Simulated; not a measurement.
## NiO: thickness series

The parent structure is NiO in the rock salt structure (space group Fm-3m, No. 225; a = 4.216 Å; ferromagnetic). Axes: x, y, z lie along the cube axes.

Free-standing slabs normal to the z axis with 15 Å of vacuum; in-plane cell held at bulk.

Level of theory: PBE (PAW; 420 eV plane waves; scalar-relativistic without spin-orbit coupling).

Notes on the quantities. excess energy per area of both faces: slab less bulk energy over the cell's area: twice a surface energy (uncertain by up to 0.3 J/m²).

```csv
variant,excess energy per area of both faces,thickness between the outermost nuclei,shortest interatomic distance,largest site moment
base,–,–,2.108 Å,1.5 μB
1 layer,1.34 J/m²,–,2.108 Å,1.2 μB
2 layers,1.1 J/m²,2.07 Å,2.056 Å,1.4 μB
3 layers,…,4.23 Å,2.049 Å,1.3 μB
4 layers,1.2 J/m²,6.34 Å,2.070 Å,1.5 μB
5 layers,1.3 J/m²,8.45 Å,2.047 Å,1.4 μB
6 layers,1.3 J/m²,10.54 Å,2.032 Å,1.4 μB
7 layers,1.2 J/m²,12.68 Å,2.022 Å,…
```

**Question.** Fill in the withheld entries from the trend.

**Answer.** 
- 3 layers, excess energy per area of both faces: 1.3 J/m²
- 7 layers, largest site moment: 1.4 μB

The excess energy carries the mismatch between the slab's and the bulk's meshes. Relaxations can't break the symmetry they start with, and stability was not tested. No Hubbard U is applied, and the spin state is the run's own (NiO ferromagnetic); such oxides and halides can in reality be antiferromagnetic insulators.
